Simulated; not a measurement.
diamond-type Ge, (111) cell, on its own PBE lattice.

```yaml
crystal:
  lattice:
    - [4.07496, 0.00000, 0.00000]
    - [-2.03748, 3.52902, 0.00000]
    - [0.00000, 0.00000, 9.97222]
  atoms:
    - { symbol: Ge, position: [0.00000, 0.00000, 0.99993] }
    - { symbol: Ge, position: [0.00000, 0.00000, 0.25007] }
    - { symbol: Ge, position: [0.33333, 0.66667, 0.33326] }
    - { symbol: Ge, position: [0.33333, 0.66667, 0.58341] }
    - { symbol: Ge, position: [0.66667, 0.33333, 0.66659] }
    - { symbol: Ge, position: [0.66667, 0.33333, 0.91674] }
```

Methods: PBE (plane waves to 420 eV, PAW); r2SCAN (plane waves to 500 eV, PAW); PBE with spin-orbit coupling (plane waves to 420 eV, PAW); HSE06 (plane waves to 420 eV, PAW); HSE06 with spin-orbit coupling (plane waves to 420 eV, PAW). Geometries and values that name no level are of the first. Values not marked SOC have no spin–orbit coupling; PBE gaps are too small against experiment. Its k-point mesh 9×9×3, Fermi–Dirac width 0.01 eV. HSE06 ran on meshes of its own (6×6×2); its edges and gaps are taken over the mesh and over extra points off it, mostly where PBE has its edges.

All levels ran on one geometry.

| level | mesh | gap (eV) | valence edge over the mean potential (eV) | conduction edge (eV) |
|---|---|---|---|---|
| PBE | 9×9×3 | under 0.05 | – | – |
| r2SCAN | 9×9×3 | under 0.05 | – | – |
| HSE06 | 6×6×2 | ? | ? | ? |
| PBE+SOC | 9×9×3 | closed, bands overlapping by 0.1 | – | – |
| HSE06+SOC | 6×6×2 | ? | ? | ? |

Question: Fill in the missing entries.

Answer: 
- HSE06, gap (eV): 0.27
- HSE06, valence edge over the mean potential (eV): 3.33
- HSE06, conduction edge (eV): 3.60
- HSE06+SOC, gap (eV): 0.18
- HSE06+SOC, valence edge over the mean potential (eV): 3.42
- HSE06+SOC, conduction edge (eV): 3.60
